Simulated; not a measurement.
Formation energy of the localised charge states of C interstitial in metastable tetragonal ZrO2 (start: void with 4O nearest; 96-site cell, 2×2×2 shifted sampling) against the Fermi level, O-rich (Δμ(C) = -4.05 eV, bounded by CO2 (Pa-3); only phases computed here count, gases as isolated molecules at 0 K). The numbers are results of PBE, PAW (plane waves to 420 eV), not measurements.

Charges from +2 to −1 were run; one beyond them could lie lower near a band edge.

Details: 96-site cell; 2×2×2 shifted k-points; charged states image-corrected; finite-size errors of tenths of an eV; flagged in the runs: a doubtful potential alignment, a host whose relaxation on this sampling wasn't shown to rest, a strain field that reaches the edge of the cell.

Left out: charge −1 (carrier in host band states).

| E_F − E_VBM (eV) | q = +2 | q = +1 | q = 0 |
|---|---|---|---|
| 0.00 | 4.39 | 7.42 | 9.86 |
| 0.49 | 5.37 | 7.91 | 9.86 |
| 0.97 | 6.34 | 8.39 | 9.86 |
| 1.46 | 7.32 | 8.88 | 9.86 |
| 1.95 | 8.29 | 9.37 | 9.86 |
| 2.44 | 9.27 | 9.86 | 9.86 |
| 2.92 | 10.24 | 10.34 | 9.86 |
| 3.41 | 11.22 | 10.83 | 9.86 |
| 3.90 | 12.19 | 11.32 | 9.86 |

Crossings of the lowest lines: (+2/0) at 2.74 eV.
